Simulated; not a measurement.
# What x(Be) = 0.25, 6 atoms, P-4m2 does to Mg2Sn

Start from Mg₂Sn (space group Fm-3m, No. 225; a = 6.746 Å).

The other end (x = 1) is Be$_{2}$Sn (space group Fm-3m, No. 225; a hypothetical phase, not in the database extracts checked): 15.93 Å³/atom, gap zero; this end may not be an ambient phase.

It is then changed as follows: Be replaces 25.0 % of the Mg, ordered in a cell of 6 atoms (starting symmetry P-4m2) and fully relaxed.

The values are results of an electronic-structure code, PBEsol, PAW, cutoff 420 eV, spin-orbit coupling left out, not measurements. k-mesh 10×10×7 (Γ-centred); smearing 0.05 eV (Fermi–Dirac), for the changed cell.

| quantity | base | changed | shift |
|---|---|---|---|
| density | 3.62 g/cm³ | 3.81 g/cm³ | +0.19 g/cm³ |
| shortest interatomic distance | 292.1 pm | 276.1 pm | -16.0 pm |
| band gap | zero | zero | – |
| mixing energy (to 0.01 eV only: unlike meshes or grids) (against an end that may be hypothetical) | – | +0.08 eV/atom | – |
| deviation of the volume from the linear (Vegard-type) interpolation | – | +0.1 % | – |

These are small ordered cells, not random alloys; other orderings at the same x differ. Whether these cells are dynamically stable was not tested.
